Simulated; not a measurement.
TiZn (Pm-3m), the program with PBEsol, DFPT electron-phonon coupling, linearised Boltzmann equation. Phonon-limited resistivity 25.1 μΩ·cm at 300 K, 34.8 μΩ·cm at 400 K.

### Question
What is the classical skin depth at 10 GHz and 300 K (nonmagnetic, μ₀ = 1.257×10⁻⁶ H/m)?

### Answer
δ = √(ρ/(π f μ₀)) = 2520 nm.

### Question
Estimate the electronic thermal conductivity at 300 K by the Wiedemann-Franz law (L₀ = 2.44×10⁻⁸ W·Ω/K²).

### Answer
L₀T/ρ = 2.44×10⁻⁸ × 300/(25.1×10⁻⁸) = 29.2 W/(m·K). Inelastic scattering puts the true Lorenz number somewhat under L₀ near and below the Debye temperature.

### Question
What temperature coefficient of resistance follows, and how does it compare with 1/T?

### Answer
(ρ₄₀₀ − ρ₃₀₀)/(100 K × ρ₃₀₀) = 3.86×10⁻³ K⁻¹, against 1/T = 3.33×10⁻³ K⁻¹ for a resistivity proportional to T. It lies higher, so the computed resistivity grows faster than in proportion to T here; impurities would add a constant and lower the coefficient.

A metal at this level (no band gap). Only scattering by harmonic phonons is included (no impurities, grain boundaries, electron-electron scattering or thermal expansion). Spin-orbit coupling is left out. Few carriers conduct, so the values hang on small band overlaps. Halving the electron mesh (28x28x28) moves the resistivity by up to 9 % at 300 K. Smearing 0.20 eV; phonons on a 5x5x5 q mesh, which this run doesn't test.

Computed structure with no diffraction record at hand here (it may be known, metastable or hypothetical): TiZn (Pm-3m).
